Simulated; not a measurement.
# Pt: response to strain

Start from Pt in the fcc (Cu type) structure (space group Fm-3m, No. 225; relaxed with 0.1 eV smearing).

```yaml
crystal:
  lattice:
    - [0.00000, 1.98603, 1.98603]
    - [1.98603, 0.00000, 1.98603]
    - [1.98603, 1.98603, 0.00000]
  atoms:
    - { symbol: Pt, position: [0.00000, 0.00000, 0.00000] }
```

Cartesian axes are those of the cell as printed.

Strains are applied to the cell and any free atomic positions relax; under biaxial strain the out-of-plane vector relaxes too; under stress the whole cell relaxes.

All numbers come from PBE (plane waves to 420 eV, PAW, scalar-relativistic without spin-orbit coupling).

Notes on the quantities. energy relative to the base: free energy F.

```tsv
case	volume per atom	energy relative to the base	space group
base	15.67 Å³	0 meV/atom	Fm-3m (No. 225)
biaxial strain −3.17 %, plane normal [001], relaxed out of plane	15.35 Å³	+26 meV/atom	I4/mmm (No. 139)
biaxial strain −0.31 %, plane normal [001], relaxed out of plane	15.64 Å³	+0.2 meV/atom	I4/mmm (No. 139)
biaxial strain −0.17 %, plane normal [110], relaxed out of plane	15.65 Å³	+0.1 meV/atom	Immm (No. 71)
biaxial strain +4.02 %, plane normal [110], relaxed out of plane	16.39 Å³	+51 meV/atom	Immm (No. 71)
biaxial strain +0.45 %, plane normal [111], relaxed out of plane	15.73 Å³	+0.6 meV/atom	R-3m (No. 166)
biaxial strain +1.32 %, plane normal [111], relaxed out of plane	15.85 Å³	+5.0 meV/atom	R-3m (No. 166)
isotropic strain −3.60 %	14.04 Å³	+165 meV/atom	Fm-3m (No. 225)
uniaxial strain ε_xx = −3.09 %	15.18 Å³	+15 meV/atom	I4/mmm (No. 139)
uniaxial stress, 1 GPa tension along x	15.69 Å³	+0.4 meV/atom	I4/mmm (No. 139)
```

A biaxial case was relaxed in a doubled cell and then solved in the primitive one. Beyond what the load breaks, stability against distortions was not tested. The final runs are not spin-polarised. Pt lies near a magnetic instability that expansion can trigger; it was not tested.

The program is an electronic-structure code.
